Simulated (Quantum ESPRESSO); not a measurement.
Output of a Quantum ESPRESSO run (abridged):

```
     G-vector sticks info
     --------------------
     sticks:   dense  smooth     PW     G-vecs:    dense   smooth      PW
     Sum        6229    6229   1651               326347   326347   44375

     bravais-lattice index     =            2
     lattice parameter (alat)  =      23.1038  a.u.
     unit-cell volume          =    3083.1139 (a.u.)^3
     number of atoms/cell      =           29
     number of atomic types    =            3
     number of electrons       =       246.00
     number of Kohn-Sham states=          148
     kinetic-energy cutoff     =      85.0000  Ry
     charge density cutoff     =     340.0000  Ry
     scf convergence threshold =      1.0E-09
     mixing beta               =       0.7000
     number of iterations used =            8  plain     mixing
     Exchange-correlation= PBESOL
                           (   1   4  10   8   0   0   0)

     crystal axes: (cart. coord. in units of alat)
               a(1) = (  -0.500000   0.000000   0.500000 )
               a(2) = (   0.000000   0.500000   0.500000 )
               a(3) = (  -0.500000   0.500000   0.000000 )

     reciprocal axes: (cart. coord. in units 2 pi/alat)
               b(1) = ( -1.000000 -1.000000  1.000000 )
               b(2) = (  1.000000  1.000000  1.000000 )
               b(3) = ( -1.000000  1.000000 -1.000000 )

     ./Ti.upf
     Pseudo is Norm-conserving + core correction, Zval = 12.0
     Using radial grid of 1586 points,  6 beta functions with:

     ./Al.upf
     Pseudo is Norm-conserving + core correction, Zval =  3.0
     Using radial grid of 1876 points,  6 beta functions with:

     ./Pt.upf
     Pseudo is Norm-conserving + core correction, Zval = 18.0
     Using radial grid of 1358 points,  8 beta functions with:

     atomic species   valence    mass     pseudopotential
     Ti               12.00    47.86700     Ti( 1.00)
     Al                3.00    26.98150     Al( 1.00)
     Pt               18.00   195.08400     Pt( 1.00)

     48 Sym. Ops., with inversion, found

   Cartesian axes

     site n.     atom                  positions (alat units)
         1        Ti     tau(   1) = (  -0.5000000   0.8267600   0.5000000  )
         2        Ti     tau(   2) = (  -0.5000000   0.1732400   0.5000000  )
         3        Ti     tau(   3) = (  -0.8267600   0.5000000   0.5000000  )
         4        Ti     tau(   4) = (  -0.1732400   0.5000000   0.5000000  )
         5        Ti     tau(   5) = (  -0.5000000   0.5000000   0.8267600  )
         6        Ti     tau(   6) = (  -0.5000000   0.5000000   0.1732400  )
   [... 18 lines left out ...]
        25        Pt     tau(  25) = (  -0.2500000   0.0000000   0.2500000  )
        26        Pt     tau(  26) = (  -0.5000000   0.2500000   0.2500000  )
        27        Pt     tau(  27) = (  -0.2500000   0.2500000   0.0000000  )
        28        Pt     tau(  28) = (  -0.2500000   0.2500000   0.5000000  )
        29        Pt     tau(  29) = (  -0.5000000   0.5000000   0.5000000  )

     number of k points=     4  Marzari-Vanderbilt smearing, width (Ry)=  0.0200
                       cart. coord. in units 2pi/alat
        k(    1) = (   0.0000000   0.0000000   0.0000000), wk =   0.0740741
        k(    2) = (  -0.3333333   0.3333333  -0.3333333), wk =   0.5925926
        k(    3) = (   0.0000000   0.6666667   0.0000000), wk =   0.4444444
        k(    4) = (   0.6666667  -0.0000000   0.6666667), wk =   0.8888889

     Dense  grid:   326347 G-vectors     FFT dimensions: (  96,  96,  96)

     Initial potential from superposition of free atoms

     starting charge     245.9528, renormalised to     246.0000

     Self-consistent Calculation

     iteration #  1     ecut=    85.00 Ry     beta= 0.70
     Davidson diagonalization with overlap
     ethr =  1.00E-02,  avg # of iterations =  3.0

     total energy              =   -2612.45967103 Ry
     estimated scf accuracy    <       4.44394332 Ry

     iteration #  2     ecut=    85.00 Ry     beta= 0.70
     Davidson diagonalization with overlap
     ethr =  1.81E-03,  avg # of iterations =  7.0

     total energy              =   -2609.53266695 Ry
     estimated scf accuracy    <      54.76636121 Ry

     iteration #  3     ecut=    85.00 Ry     beta= 0.70
     Davidson diagonalization with overlap
     ethr =  1.81E-03,  avg # of iterations =  8.0

     total energy              =   -2614.94819513 Ry
     estimated scf accuracy    <       2.28661864 Ry

   [... 9 blocks of this kind left out ...]

     iteration # 13     ecut=    85.00 Ry     beta= 0.70
     Davidson diagonalization with overlap
     ethr =  4.74E-11,  avg # of iterations =  4.2

     total energy              =   -2615.36754919 Ry
     estimated scf accuracy    <       0.00000003 Ry

     iteration # 14     ecut=    85.00 Ry     beta= 0.70
     Davidson diagonalization with overlap
     ethr =  1.35E-11,  avg # of iterations =  5.2

     End of self-consistent calculation

          k = 0.0000 0.0000 0.0000 ( 40821 PWs)   bands (ev):

   -86.3669 -86.2937 -86.2937 -86.2937 -86.2937 -86.2937 -86.2937 -43.7344
   -43.7065 -43.7065 -43.7065 -43.6926 -43.6926 -40.4963 -40.4952 -40.4952
   -40.4952 -40.4950 -40.4950 -40.4950 -40.4947 -40.4947 -40.3685 -40.3685
   [... 16 lines left out ...]

          k =-0.3333 0.3333-0.3333 ( 40713 PWs)   bands (ev):

   -86.3669 -86.2937 -86.2937 -86.2937 -86.2937 -86.2937 -86.2937 -43.7344
   -43.7065 -43.7065 -43.7065 -43.6926 -43.6926 -40.4960 -40.4955 -40.4951
   -40.4951 -40.4950 -40.4950 -40.4950 -40.4948 -40.4948 -40.3685 -40.3684
   [... 16 lines left out ...]

   [... 2 blocks of this kind left out ...]

     the Fermi energy is    13.2363 ev

!    total energy              =   -2615.36754919 Ry
     estimated scf accuracy    <          9.0E-10 Ry
     smearing contrib. (-TS)   =       0.00279550 Ry
     internal energy E=F+TS    =   -2615.37034470 Ry

     The total energy is F=E-TS. E is the sum of the following terms:
     one-electron contribution =   -1183.14096253 Ry
     hartree contribution      =     680.89388486 Ry
     xc contribution           =    -470.35596785 Ry
     ewald contribution        =   -1642.76729918 Ry

     convergence has been achieved in  14 iterations

     Forces acting on atoms (cartesian axes, Ry/au):

     atom    1 type  1   force =     0.00000000    0.00530314    0.00000000
     atom    2 type  1   force =     0.00000000   -0.00530314    0.00000000
     atom    3 type  1   force =    -0.00530314    0.00000000    0.00000000
     atom    4 type  1   force =     0.00530314   -0.00000000    0.00000000
     atom    5 type  1   force =     0.00000000    0.00000000    0.00530314
     atom    6 type  1   force =     0.00000000    0.00000000   -0.00530314
   [... 18 lines left out ...]
     atom   25 type  3   force =    -0.00000000    0.00000000   -0.00000000
     atom   26 type  3   force =    -0.00000000    0.00000000   -0.00000000
     atom   27 type  3   force =     0.00000000    0.00000000    0.00000000
     atom   28 type  3   force =    -0.00000000   -0.00000000   -0.00000000
     atom   29 type  3   force =     0.00000000    0.00000000    0.00000000

     Total force =     0.024515     Total SCF correction =     0.000037

          total   stress  (Ry/bohr**3)                   (kbar)     P=      -36.54
  -0.00024841   0.00000000   0.00000000          -36.54        0.00        0.00
   0.00000000  -0.00024841  -0.00000000            0.00      -36.54       -0.00
   0.00000000  -0.00000000  -0.00024841            0.00       -0.00      -36.54

   JOB DONE.
```

**Question.** Write an input that gives this output.

**Answer.** Other spellings and defaults could give the same log, and not every line can be read from it. The input that was run (DFT, PBEsol, plane waves, PseudoDojo standard norm-conserving (PBESOL) pseudopotentials):

```fortran
&control
    calculation = 'scf'
    prefix = 'ti6al16pt7'
    outdir = './out'
    pseudo_dir = './'
    tprnfor = .true.
    tstress = .true.
/
&system
    ibrav = 2
    celldm(1) = 23.1037878202
    nat = 29
    ntyp = 3
    ecutwfc = 85
    occupations = 'smearing'
    smearing = 'marzari-vanderbilt'
    degauss = 0.019992
/
&electrons
    conv_thr = 1.0d-9
/
ATOMIC_SPECIES
Ti    47.8670  Ti.upf
Al    26.9815  Al.upf
Pt   195.0840  Pt.upf
ATOMIC_POSITIONS angstrom
Ti   -6.1129990000   10.1079661065    6.1129990000
Ti   -6.1129990000    2.1180318935    6.1129990000
Ti  -10.1079661065    6.1129990000    6.1129990000
Ti   -2.1180318935    6.1129990000    6.1129990000
Ti   -6.1129990000    6.1129990000   10.1079661065
Ti   -6.1129990000    6.1129990000    2.1180318935
Al  -10.2556561623   10.2556561623   10.2556561623
Al   -1.9703418377    1.9703418377    1.9703418377
Al   -4.1426571623    1.9703418377    4.1426571623
Al   -8.0833408377   10.2556561623    8.0833408377
Al   -8.0833408377    8.0833408377   10.2556561623
Al   -4.1426571623    4.1426571623    1.9703418377
Al   -1.9703418377    4.1426571623    4.1426571623
Al  -10.2556561623    8.0833408377    8.0833408377
Al   -7.5818303997    7.5818303997    7.5818303997
Al   -4.6441676003    4.6441676003    4.6441676003
Al   -7.5818303997    4.6441676003    7.5818303997
Al   -4.6441676003    7.5818303997    4.6441676003
Al   -4.6441676003    4.6441676003    7.5818303997
Al   -7.5818303997    7.5818303997    4.6441676003
Al   -4.6441676003    7.5818303997    7.5818303997
Al   -7.5818303997    4.6441676003    4.6441676003
Pt   -3.0564995000    6.1129990000    3.0564995000
Pt    0.0000000000    3.0564995000    3.0564995000
Pt   -3.0564995000    0.0000000000    3.0564995000
Pt   -6.1129990000    3.0564995000    3.0564995000
Pt   -3.0564995000    3.0564995000    0.0000000000
Pt   -3.0564995000    3.0564995000    6.1129990000
Pt   -6.1129990000    6.1129990000    6.1129990000
K_POINTS automatic
3 3 3  0 0 0
```

The starting cell comes from a database of computed structures (which also holds hypothetical and non-ambient phases and stackings), without a prior relaxation at this level. Its lattice was rescaled by a random factor within 2.5 % of one. Spin polarisation is off. With a pressure of about -4 GPa the cell is away from its equilibrium volume at this level.
